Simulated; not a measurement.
Checking a run of the unnamed code on a sheet of TaS2 (3 atoms in the cell). The aim is a self-consistent single point with DFT, LDA (PW92), plane waves, default PAW files made with PBE.

Input as run:

Unnamed-code input:
```yaml
# TaS2
crystal:
  lattice:
    - [3.579581, 0.000000, 0.000000]
    - [-1.789790, 3.100008, 0.000000]
    - [0.000000, 0.000000, 16.920315]
  atoms:
    - { symbol: Ta, position: [0.000000, 0.000000, 0.500000] }
    - { symbol: S, position: [0.333333, 0.666667, 0.586296] }
    - { symbol: S, position: [0.666667, 0.333333, 0.413704] }
basis:
  ecutrho_ratio: 2
kpoints:
  mp_grid:
    grid: [11, 11, 1]
hamiltonian:
  xc: lda
  pseudopotentials:
    kind: paw
scf:
  occupations:
    method: gaussian
    width: 0.2 eV
output:
  forces: true
  eigenvalues: true
  stress: true
```

The program printed (abridged):

```
   [... lines left out ...]
WARN dft: RAYON_NUM_THREADS=1 ignored (pool sized by the plan → 1); use --threads N
Pseudopotentials: kind: paw
Pseudopotential: Ta, paw, valence charge 13
Pseudopotential: S, paw, valence charge 6
Crystal: 3 atoms, lattice volume = 187.760 Å³
Basis set: ecut = 420 eV, 3639 PW (Γ)
Bands: 17, of which v1, the nominal top of the filled ones, is band 13 counted from 1 (12 counted from 0)
Symmetry: 12 space group operations
Space group: P-3m1 (ITA 164), of the structure as read, at distance tolerance 5.7e-5 Å
k-points: 16 of 121
PAW frozen core: Ta, regenerated for the run's functional, and the local potential with it
PAW frozen core: S, regenerated for the run's functional, and the local potential with it
Initial density: superposition of atomic densities (neutral atoms: chi_scale 0, normalization atom), corrected by the library's trained network
Initial wavefunctions: pseudopotential atomic-orbital guess
Eigensolver: davidson
Functional: x = slater, c = lda
SCF iter   1: F=—  HF=-11424.368342 eV  |F-HF|=—  |Δ(HF+E_count)|=         —  Δρ=4.74e-3  dr2=1.01e-1  ethr=1.77e-3  ⟨swp⟩=8.1  Hψ=1694  notcnv=0
all-band conjugate gradients solve this SCF's bands
preconditioner: auto → LDOS
SCF iter   2: F=—  HF=-11424.353318 eV  |F-HF|=—  |Δ(HF+E_count)|=   1.50e-2  Δρ=1.88e-3  dr2=7.90e-3  ethr=4.05e-4  ⟨swp⟩=1.9  Hψ=435  notcnv=0
   [... lines left out ...]
SCF iter   5: F=—  HF=-11424.352277 eV  |F-HF|=—  |Δ(HF+E_count)|=   8.34e-6  Δρ=2.95e-5  dr2=3.03e-6  ethr=1.72e-7  ⟨swp⟩=2.1  Hψ=422  notcnv=0
SCF iter   6: F=—  HF=-11424.352277 eV  |F-HF|=—  |Δ(HF+E_count)|=   1.36e-7  Δρ=9.71e-6  dr2=2.10e-7  ethr=1.21e-8  ⟨swp⟩=2.1  Hψ=415  notcnv=0
SCF iter   7: F=-11424.352277 eV  HF=-11424.352277 eV  |F-HF|=2.69e-9  |Δ(HF+E_count)|=   2.22e-8  Δρ=1.57e-6  dr2=2.21e-9  ethr=4.00e-10  ⟨swp⟩=7.6  Hψ=1400  notcnv=0
SCF 1 converged in 7 iterations: F = -11424.352277 eV  dr2 = 2.21e-9
Free energy (F): -11424.352277 eV
Internal energy: -11424.316391 eV  (E = F + TS)
E sigma→0 (E₀):  -11424.334334 eV
Entropy (-TS):   -0.035887 eV (-11.962 meV/atom)
Fermi energy:    -0.607805 eV
--- Forces (eV/Å), atoms counted from 1 ---
  atom   1  Ta     0.00000000    -0.00000000     0.00000000
  atom   2  S     -0.00000000    -0.00000000    -0.78170779
  atom   3  S      0.00000000     0.00000000     0.78170779
--- Stress (GPa, compression-positive) ---
       -5.504554      -0.000000       0.000000
       -0.000000      -5.504554      -0.000000
        0.000000      -0.000000      -1.944333
  P = ⅓ Tr σ = -4.3178 GPa (-43.178 kbar)
  The stress holds the Pulay correction, which leaves out the density cutoff's part. Without it, at fixed plane waves, as pw.x and ABINIT print it …
   [... lines left out ...]
```

Task: Is anything amiss in this input, and did it matter?

Result: The density cutoff is set below the recommended one, which is risky, but it hardly mattered for the energy, forces and pressure here. The density and potential grid has to resolve products of orbitals and any augmentation charge. To be safe, restore the default density cutoff. The run converged in 7 iterations, and against the sound input the free energy is nearly the same (within 1 meV/atom) and the largest force stays at 0.782 eV/Å. The full log also holds (shortened here): “WARN basis.ecutrho_ratio = 2 (ecutrho = 840 eV) is below the records' recommended cutoff”.

The sound input, with the default density cutoff, differs in these lines (not the only fix; some lines may just follow from the change or write a value another way):
```diff
-basis:
-  ecutrho_ratio: 2
```

With that input, the run converged in 7 iterations: free energy E − TS (on the zero of these files) -11424.3519 eV; Fermi level (on the code's own zero) -0.61 eV; pressure averaged over the cell with its vacuum -4.32 GPa; largest force (vector length) 0.782 eV/Å (DFT, LDA (PW92), plane waves, default PAW files made with PBE).

On the sound input: the starting cell was generated: these elements placed on a structure prototype, without a prior relaxation; it need not be a known phase or ordering of this composition. Its lattice was rescaled in the plane by a random factor within 2.5 % of one. Spin-orbit coupling is off. Spin polarisation is off; with an odd number of electrons in the cell that forces a metal, and a magnetic state may lie lower.
